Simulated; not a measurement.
SrO, response to strain

Take SrO in the rock salt structure (space group Fm-3m, No. 225; a = 5.122 Å) as the base. Axes: x, y, z lie along the cube axes.

Strains are applied to the cell and any free atomic positions relax; under biaxial strain the out-of-plane vector relaxes too.

The values are results of PBEsol/PAW, no SOC, not measurements.

Candidates:
(a) biaxial strain −0.83 %, plane normal [111], relaxed out of plane
(b) biaxial strain +1.67 %, plane normal [111], relaxed out of plane
(c) biaxial strain +2.50 %, plane normal [111], relaxed out of plane
(d) biaxial strain +2.08 %, plane normal [111], relaxed out of plane

Notes on the quantities. energy relative to the base: free energy F.

**Question.** Order them by energy relative to the base, lowest first.

**Answer.** (a) biaxial strain −0.83 %, plane normal [111], relaxed out of plane (+1.3 meV/atom), (b) biaxial strain +1.67 %, plane normal [111], relaxed out of plane (+5.2 meV/atom), (d) biaxial strain +2.08 %, plane normal [111], relaxed out of plane (+8.1 meV/atom), (c) biaxial strain +2.50 %, plane normal [111], relaxed out of plane (+12 meV/atom)

Stability against distortions was not tested.
